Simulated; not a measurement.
System: C11b WSi₂. Method: PBEsol (PAW).

Total energies, extrapolated to zero smearing (they compare only within this program, potentials and cutoff):

| system | energy (eV/atom) |
|---|---|
| C11b WSi₂, relaxed | -3833.6325 |
| diamond-structure Si | -621.4927 |
| bcc W | -10256.5684 |

Problem. Work out the formation enthalpy per atom.

Solution. ΔH_f ≈ ΔE = -3833.6325 − [2 × (-621.4927) + 1 × (-10256.5684)]/3 = -0.448 eV/atom (0 K, no vibrations). The reference value is -0.283 ± 0.02 eV/atom (measured, 298 K, copied from a table, unchecked, no zero-point or thermal correction; as tabulated in Wang et al. (2021), doi:10.1038/s41598-021-94550-5), a difference of -0.165 eV/atom.

Spin–orbit coupling, which matters for such heavy atoms, is left out.

The PAW data were made under PBE.

The program is a code for electronic structure.
